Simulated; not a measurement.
## (AlN)9/(GaN)1 wurtzite (0001) superlattice on GaN

A (0001) superlattice of 9 layers of AlN and 1 of GaN (both in the wurtzite type), in-plane lattice that of GaN; the cell holds Al9N10Ga1.

Calculation: PBE (plane waves to 420 eV, PAW). Spin–orbit coupling is left out; PBE gaps are too small against experiment. Its k-point mesh 9×9×1, Fermi–Dirac width 0.01 eV.

- period: 24.85 Å
- in-plane lattice vector: 3.218 Å
- strain of bulk AlN held on this lattice, in plane and along the normal: +2.81 %, then -1.69 %
- PBE gap of the superlattice over the mesh and listed points off it: 3.17 eV

```xyz
20
Lattice="3.2181 0.0000 0.0000 -1.6091 2.7870 0.0000 0.0000 0.0000 24.8493" Properties=species:S:1:pos:R:3 pbc="T T T"
Al     0.0000     1.8580    -0.0358
N      0.0000     1.8580     1.8837
Al     1.6091     0.9290     2.4346
N      1.6091     0.9290     4.3526
Al     0.0000     1.8580     4.9037
N      0.0000     1.8580     6.8216
Al     1.6091     0.9290     7.3730
N      1.6091     0.9290     9.2909
Al     0.0000     1.8580     9.8422
N      0.0000     1.8580    11.7600
Al     1.6091     0.9290    12.3113
N      1.6091     0.9290    14.2293
Al     0.0000     1.8580    14.7806
N      0.0000     1.8580    16.6985
Al     1.6091     0.9290    17.2497
N      1.6091     0.9290    19.1677
Al     0.0000     1.8580    19.7163
N      0.0000     1.8580    21.6385
Ga     1.6091     0.9290    22.2713
N      1.6091     0.9290    24.2707
```
